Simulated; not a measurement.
System: BaAl4 (I4/mmm, No. 139). Method: PBEsol (PAW).

Run with plane-wave cutoff 520 eV, 18×18×18 k mesh, Fermi–Dirac smearing 0.05 eV, scalar-relativistic PAW data made under PBE.

Energies at three volumes about the minimum:

```csv
V (Å³/atom),E − E_lowest (meV/atom)
22.453,1.63
22.911,0.00
23.369,1.52
```

### Question
Fit a parabola by hand: where is the minimum, and what is the bulk modulus?

### Answer
Slopes: (0.00 − 1.63)/(22.911 − 22.453) = -3.559 and (1.52 − 0.00)/(23.369 − 22.911) = 3.319 meV/Å³. Curvature E″ = 2 × (3.319 − (-3.559))/(23.369 − 22.453) = 15.017 meV/Å⁶. From the middle of the first interval, the slope vanishes at V0 = 22.6820 − (-3.559)/15.017 = 22.919 Å³/atom. B = V0 E″ = 22.919 × 15.017 meV/Å³ × 0.1602 GPa per meV/Å³ = 55.1 GPa. The full Birch–Murnaghan fit to all volumes gives V0 = 22.912 Å³/atom and B0 = 55.1 GPa.

Shape and atoms are relaxed at each volume.

The program is a first-principles code.
